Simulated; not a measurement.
# Quick settings and what they miss: Ti₃Al (P1, 8 atoms in the cell)

Self-consistent single point.

```
Ti3Al
1.0
    5.74770     0.00000     0.00000
   -2.87385     4.97765     0.00000
    0.00000     0.00000     4.63055
Ti Al
6 2
Cartesian
  2.86802   3.29443   1.14501
  0.00057   1.69095   3.44499
 -1.41399   4.14187   3.49216
  4.29066   0.82996   1.15592
  1.44549   0.85013   1.16531
  1.41967   4.11557   3.47185
 -0.01985   3.31934   1.15973
  2.90482   1.66838   3.48723
```

Method of the run: PBEsol, PAW files made with PBE (plane waves).

Base settings: basis.ecutwfc = 420 eV; kpoints.mp_grid.grid = 5 5 5; hamiltonian.xc = pbesol; hamiltonian.pseudopotentials = {kind: paw} (the program's default PAW files); scf.occupations.method = cold; scf.occupations.width = 0.272 eV.

Tight run (finer mesh or higher cutoff; not a proven limit): basis.ecutwfc: 420 eV → 590 eV; kpoints.mp_grid.grid: 5 5 5 → 7 7 7; scf.convergence.dr2_threshold: default (1e-07 eV) → 1e-09 eV. It gave Fermi level (on the code's own zero) 12.05 eV; pressure -3.07 GPa; largest force (vector length) 0.261 eV/Å.

Quick runs, as changes from the base:
- A: the base itself
- B: basis.ecutwfc: 420 eV → 250 eV; kpoints.mp_grid.grid: 5 5 5 → 3 3 3; scf.occupations.width: 0.272 eV → 0.5 eV; scf.convergence.dr2_threshold: default (1e-07 eV) → 0.001 eV
- C: basis.ecutwfc: 420 eV → 210 eV; kpoints.mp_grid.grid: 5 5 5 → 4 4 4; scf.occupations.method: cold → methfessel_paxton; scf.occupations.width: 0.272 eV → 0.5 eV; scf.convergence.dr2_threshold: default (1e-07 eV) → 0.001 eV
- D: basis.ecutwfc: 420 eV → 250 eV; kpoints.mp_grid.grid: 5 5 5 → 1 1 1; scf.occupations.method: cold → methfessel_paxton; scf.occupations.width: 0.272 eV → 0.5 eV
- E: basis.ecutwfc: 420 eV → 335 eV; kpoints.mp_grid.grid: 5 5 5 → 2 2 2; hamiltonian.xc: pbesol → lda; kpoints.mp_grid.shift: default → 0.5 0.5 0.5; scf.convergence.dr2_threshold: default (1e-07 eV) → 0.0001 eV [LDA (PW92)]

Energies are extrapolated to zero smearing width, which holds to low order in the width alone.

Dashes: energy of E, another energy zero.

† marks runs with another functional, U, potentials or spin treatment: their distance from the tight run is not a convergence error alone.

The count of work is k-points × plane waves × bands × iterations; it is no time. 

Pressures in the table are the program's without its Pulay estimate, at a fixed set of plane waves; the tight run's value above holds the estimate.

The starting cell comes from a database of computed structures (which also holds hypothetical and non-ambient phases and stackings), without a prior relaxation at this level. Its atoms were displaced at random from the sites of space group no. 194. Spin polarisation is off. In the base run, with a pressure of about -3 GPa the cell is away from its equilibrium volume at this level.

| run | energy less tight (meV/atom) | pressure less tight (GPa) | largest miss in a force vector (eV/Å) | count of work / tight |
|---|---|---|---|---|
| A | 0.7 | -0.02 | 0.011 | 0.20 |
| B | 391.5 | -25.35 | 0.069 | 0.015 |
| C | 1726.6 | -82.37 | 0.277 | 0.031 |
| D | 102.3 | -34.15 | 1.265 | 0.0017 |
| E† | – | -5.60 | 0.288 | 0.0066 |

Among the runs at the tight run's level, the energy misses run from 0.7 to 1726.6 meV/atom.

Left out of this page: 1 run of the series outside the window shown, repeating another row's setting, or not comparable.

Keys are those of the program.
